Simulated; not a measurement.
**Unnamed-code run on Li₂Se (I4mm, 3 atoms in the cell): self-consistent single point**

Method of the run: LDA (PW92), default PAW files made with PBE (plane waves; the unnamed code).

This input was run:

Unnamed-code input:
```yaml
# Li2Se
crystal:
  lattice:
    - [0.000000, 2.985000, 2.985000]
    - [2.985000, 0.000000, 2.985000]
    - [2.985000, 2.985000, 0.000000]
  atoms:
    - { symbol: Li, position_ang: [1.492500, 1.492500, 1.492500] }
    - { symbol: Li, position_ang: [4.477500, 4.477500, 4.477500] }
    - { symbol: Se, position_ang: [0.000000, 0.000000, 0.049999] }
basis:
  ecutwfc: 420.0 eV
kpoints:
  mp_grid: { grid: [7, 7, 7] }
hamiltonian:
  xc: lda
  pseudopotentials: { kind: paw }
scf:
  occupations: { method: fermi_dirac, width: 0.01 eV }
output:
  forces: true
  eigenvalues: true
  stress: true
```

Output (repeated stretches shortened):

```
WARN dft: RAYON_NUM_THREADS=1 ignored (pool sized by the plan → 1); use --threads N
Pseudopotentials: kind: paw
Pseudopotential: Li, paw, valence charge 3
Pseudopotential: Se, paw, valence charge 16
Crystal: 3 atoms, lattice volume = 53.194 Å³
Basis set: ecut = 420 eV, 1037 PW (Γ)
Bands: 15, of which v1, the nominal top of the filled ones, is band 11 counted from 1 (10 counted from 0)
Symmetry: 8 space group operations
Space group: I4mm (ITA 107), of the structure as read, at distance tolerance 3.8e-5 Å
k-points: 40 of 343 (time reversal used)
PAW frozen core: Se, regenerated for the run's functional, and the local potential with it
Initial density: superposition of atomic densities (neutral atoms: chi_scale 0, normalization atom), corrected by the library's trained network
Initial wavefunctions: pseudopotential atomic-orbital guess
Eigensolver: davidson
Functional: x = slater, c = lda
SCF iter   1: F=—  HF=-5790.449868 eV  |F-HF|=—  |Δ(HF+E_count)|=         —  Δρ=5.38e-3  dr2=5.35e-3  ethr=1.77e-3  ⟨swp⟩=5.7  Hψ=2814  notcnv=0
all-band conjugate gradients solve this SCF's bands
preconditioner: auto → none
SCF iter   2: F=—  HF=-5790.440920 eV  |F-HF|=—  |Δ(HF+E_count)|=   8.95e-3  Δρ=2.24e-3  dr2=1.05e-3  ethr=2.43e-5  ⟨swp⟩=2.0  Hψ=1320  notcnv=0
SCF iter   3: F=—  HF=-5790.439474 eV  |F-HF|=—  |Δ(HF+E_count)|=   1.45e-3  Δρ=5.00e-4  dr2=1.50e-4  ethr=4.75e-6  ⟨swp⟩=2.0  Hψ=1200  notcnv=0
SCF iter   4: F=—  HF=-5790.439390 eV  |F-HF|=—  |Δ(HF+E_count)|=   8.42e-5  Δρ=1.20e-4  dr2=5.40e-6  ethr=6.82e-7  ⟨swp⟩=2.0  Hψ=1199  notcnv=0
SCF iter   5: F=—  HF=-5790.439390 eV  |F-HF|=—  |Δ(HF+E_count)|=   1.96e-7  Δρ=1.23e-5  dr2=7.85e-8  ethr=2.45e-8  ⟨swp⟩=2.4  Hψ=926  notcnv=0
SCF iter   6: F=-5790.439390 eV  HF=-5790.439390 eV  |F-HF|=1.68e-8  |Δ(HF+E_count)|=   1.20e-7  Δρ=2.43e-6  dr2=3.01e-9  ethr=3.57e-10  ⟨swp⟩=4.8  Hψ=2491  notcnv=0
SCF 1 converged in 6 iterations: F = -5790.439390 eV  dr2 = 3.01e-9
SCF converged after 6 iterations
Free energy (F): -5790.439390 eV
Harris-Foulkes:  -5790.439390 eV  (|F-HF|=1.68e-8)
Internal energy: -5790.439390 eV  (E = F + TS)
E sigma→0 (E₀):  -5790.439390 eV
Fermi energy:    4.777744 eV
--- Per-component energies (eV) ---
  E_band       = -590.742015
  E_kinetic    = 164.930431
  E_local      = -3012.038170  (includes V_loc(G=0)·N_el)
  E_nonlocal   = -655.990887
  E_hartree    = 1424.407166
  E_xc         = -126.169171
  E_vxc        = -127.946729  (∫ρ·V_xc dr)
  E_paw        = -1863.544953  (= ΣΔE_a)
  E_vpaw       = 191.489473  (= ΣTr[D̂ρ^β])
  E_aug_tail   = -0.000499  (compensation charges beyond the density's cutoff)
  E_ewald      = -1724.250668
  E_core_change = 2.217362  (= ΣΔE_core)
  E_smearing   = -0.000000  (= −TS)
  E_closure    = 0.000000  (closes the sum)
  Σ components = -5790.439390   (vs F -5790.439390, Δ=0.00e0)
--- Forces (eV/Å), atoms counted from 1 ---
  atom   1  Li     0.00000000    -0.00000000     0.07916878
  atom   2  Li     0.00000000     0.00000000     0.07916878
  atom   3  Se     0.00000000     0.00000000    -0.15828010
  max |Σ_I F_I| component: 5.75e-5 eV/Å
--- Stress (GPa, compression-positive) ---
       -2.042984       0.000000       0.000000
        0.000000      -2.042984       0.000000
        0.000000       0.000000      -2.073566
  P = ⅓ Tr σ = -2.0532 GPa (-20.532 kbar)
  The stress holds the Pulay correction. Without it, at fixed plane waves, as pw.x and ABINIT print it: P = -2.0679 GPa
--- Band table (eV; the first three rows and the last of 40) ---
  k-point 0: bands = ["-42.4907", "-42.4907", "-42.4907", "-42.4862", "-42.4862", "-40.3546", "-40.3256", "-8.1837", "3.3103", "3.3103", "3.3171", "6.5765", "8.8080", "8.8120", "8.8120"]
  k-point 1: bands = ["-42.4908", "-42.4907", "-42.4907", "-42.4862", "-42.4862", "-40.3531", "-40.3268", "-8.1209", "2.4708", "3.1872", "3.1927", "7.1803", "9.0811", "9.1034", "9.3304"]
  k-point 2: bands = ["-42.4909", "-42.4906", "-42.4906", "-42.4862", "-42.4862", "-40.3488", "-40.3304", "-7.9703", "1.2062", "2.9484", "2.9532", "7.8815", "9.3667", "9.3696", "10.3821"]
  k-point 39: bands = ["-42.4913", "-42.4906", "-42.4905", "-42.4862", "-42.4861", "-40.3432", "-40.3348", "-7.7063", "1.0599", "1.5177", "1.9078", "6.6004", "9.8240", "12.6164", "12.9421"]
```

The run converged in 6 iterations.

The starting cell has typed, rounded lattice constants, without a prior relaxation at this level. Its lattice was rescaled by up to half a per cent. One atom was moved a little off its site on purpose. The unnamed code's pressure includes its estimate of the finite-basis (Pulay) stress. Another mesh or the band path of this cell gives a smaller gap, so this value is not converged in the mesh.
